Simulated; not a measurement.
A periodic model of molten Si18B8C12N26: The frame is taken from the liquid, at a set temperature of 3300 K (mean kinetic temperature of the stretch 3163 K), run with the CHGNet potential and a short-range wall. N atoms were pushed apart under 1.9 Å during the dynamics, to hinder bonds among them. The volume is set by the preparation, not predicted. It is a model cell: composition and starting density were chosen by hand, and all elements were melted together. Levels lie close to the Fermi energy in this frame, and no moments were tried. The stretch lasted under a few ps.

```
CELL_PARAMETERS angstrom
      9.39974     0.00000     0.00000
      0.00000     9.39974     0.00000
      0.00000     0.00000     9.39974
ATOMIC_POSITIONS crystal
  Si 0.45186 0.73065 0.23245
  Si 0.40117 0.97710 0.17696
  Si 0.73664 0.65633 0.09927
  Si 0.96671 0.51715 0.09864
  Si 0.97473 0.59641 0.56310
  Si 0.75006 0.26338 0.68864
  Si 0.64572 0.28085 0.98853
  Si 0.35463 0.59628 0.69130
  Si 0.29447 0.83633 0.80310
  Si 0.99196 0.32662 0.91740
  Si 0.27416 0.10252 0.34604
  Si 0.39418 0.21782 0.99321
  Si 0.66324 0.49872 0.25058
  Si 0.60053 0.71090 0.61008
  Si 0.78124 0.04760 0.46713
  Si 0.22831 0.49048 0.35856
  Si 0.94801 0.05660 0.75547
  Si 0.32072 0.05919 0.60324
  B  0.51820 0.26258 0.28519
  B  0.96815 0.14499 0.28453
  B  0.03632 0.31746 0.24415
  B  0.98575 0.71960 0.35005
  B  0.79673 0.26453 0.41561
  B  0.83899 0.88154 0.28552
  B  0.21083 0.13315 0.84215
  B  0.13328 0.86225 0.45585
  C  0.57773 0.04209 0.28557
  C  0.62718 0.37529 0.80051
  C  0.13492 0.46021 0.51910
  C  0.78365 0.89495 0.92407
  C  0.42378 0.31031 0.44434
  C  0.43356 0.50739 0.98218
  C  0.12762 0.75083 0.32805
  C  0.48403 0.11769 0.77303
  C  0.14008 0.74132 0.77402
  C  0.71413 0.54172 0.61450
  C  0.46037 0.05309 0.91096
  C  0.64768 0.46080 0.68977
  N  0.40206 0.61786 0.07186
  N  0.81491 0.56368 0.52114
  N  0.11709 0.15186 0.23462
  N  0.20866 0.98427 0.47060
  N  0.74578 0.77962 0.88268
  N  0.50649 0.07063 0.64923
  N  0.88621 0.32019 0.32095
  N  0.22683 0.99462 0.75706
  N  0.24147 0.68737 0.26961
  N  0.10136 0.46981 0.65258
  N  0.92314 0.04278 0.58469
  N  0.20913 0.25481 0.95086
  N  0.90680 0.25903 0.76225
  N  0.38220 0.94351 0.96204
  N  0.52653 0.25893 0.11008
  N  0.71410 0.21579 0.53238
  N  0.08303 0.67709 0.86816
  N  0.61754 0.93355 0.35798
  N  0.97163 0.34222 0.09375
  N  0.37117 0.28483 0.56161
  N  0.84915 0.74216 0.28239
  N  0.40813 0.56478 0.84852
  N  0.76043 0.46506 0.07915
  N  0.62514 0.66532 0.25222
  N  0.87750 0.02894 0.31311
  N  0.37582 0.75754 0.63584
```

Calculation: PBE, scalar-relativistic without spin-orbit coupling (plane waves to 420 eV, PAW). Sampling: the zone centre alone; Fermi-Dirac width 0.1 eV; no spin polarisation. One k-point is coarse where levels lie close to the Fermi energy, as here: forces can move by some tenths of an eV/Å on a denser mesh.

Q: What static pressure (without the ions' kinetic part) does the frame have on this sampling and cutoff?

A: 4.69 GPa

Q: Give the forces on the atoms.

A: 
```
atom     Fx     Fy     Fz
----  -----  -----  -----
Si1   -3.33  -1.38  -2.40
Si2    1.31  -1.24  -1.49
Si3    1.80   2.26  -2.73
Si4   -0.50   2.85  -0.83
Si5    4.99   1.54  -1.04
Si6   -1.34   1.77   5.37
Si7    4.66   1.63  -3.27
Si8   -0.26  -4.15  -1.02
Si9    4.60   0.67   0.89
Si10   1.94   0.36  -1.07
Si11  -1.58   0.99  -3.44
Si12  -2.01   1.40   0.13
Si13  -1.16  -7.66   2.43
Si14  -1.38   2.38  -0.13
Si15  -0.73  -2.72   3.01
Si16   0.34  -0.96  -2.41
Si17   0.68   0.71   1.81
Si18   0.05   0.28  -0.29
B19    0.40  -0.17  -0.18
B20    2.60  -1.49  -0.88
B21    0.55   0.01  -1.86
B22   -4.09  -1.85   1.01
B23   -0.74   3.16   0.13
B24    0.66   3.26   0.48
B25   -0.97  -0.43   1.38
B26   -0.29  -1.17  -1.44
C27   -2.15  -0.36   0.09
C28   -0.66  -2.36   0.89
C29   -0.98   0.80   1.01
C30   -0.14  -0.50  -0.98
C31    0.13  -0.45  -1.95
C32   -1.99   4.38  -0.23
C33    5.49   1.30   0.22
C34    1.06  -2.52   3.07
C35   -3.51  -2.75   2.35
C36    2.01   3.89  -4.66
C37   -0.04   3.15  -1.28
C38   -2.77  -3.98   5.19
N39    1.83  -1.85   1.14
N40   -2.73  -1.20  -0.44
N41   -3.21   2.34   2.87
N42    0.92   0.41   1.66
N43   -0.02   0.79   0.91
N44   -0.88  -1.12  -1.01
N45    2.02  -2.79   1.19
N46   -0.21   6.28  -1.11
N47   -0.19  -0.51   1.34
N48   -0.54   0.65  -1.06
N49   -1.67  -1.83  -1.46
N50    0.15  -3.73  -3.95
N51    2.38  -0.65   2.33
N52    0.08  -2.53   0.21
N53   -3.37   0.58   6.66
N54   -0.04  -0.92  -7.04
N55   -0.38   0.73  -0.51
N56    2.33   2.77   1.12
N57    2.78  -4.10   1.24
N58    0.09  -0.07  -0.70
N59    2.26   0.45   0.04
N60    0.39  -0.88   1.94
N61   -2.74   2.75   1.40
N62   -2.19   1.96  -0.82
N63   -0.92  -1.61  -1.84
N64    1.18   3.44  -0.02
```
(forces in eV/Å)
